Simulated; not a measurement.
## Cu, alloy series

The parent structure is Cu in the fcc (Cu type) structure (space group Fm-3m, No. 225; a = 3.6297 Å).

The other end (x = 1) is Al in the fcc (Cu type) structure (space group Fm-3m, No. 225): 16.49 Å³/atom, gap zero.

Al replaces a fraction x of Cu; each row is one arrangement (x, atoms in the cell, starting space group or random), fully relaxed.

The values are results of PBE, scalar-relativistic without spin-orbit coupling, not measurements.

Candidates:
(a) x(Al) = 0.667, 3 atoms, Immm
(b) x(Al) = 0.5, 4 atoms, C2/m
(c) x(Al) = 0.25, 4 atoms, Pmmm

Before the change:

The volume per atom is 11.96 Å³.

Order them by volume per atom, lowest first.

(c) x(Al) = 0.25, 4 atoms, Pmmm (12.61 Å³), (b) x(Al) = 0.5, 4 atoms, C2/m (13.67 Å³), (a) x(Al) = 0.667, 3 atoms, Immm (14.70 Å³)

Each cell is one ordered arrangement of few atoms, which overstates ordering effects compared with a random alloy. No phonon test of stability was made. All final runs are without spin polarisation.
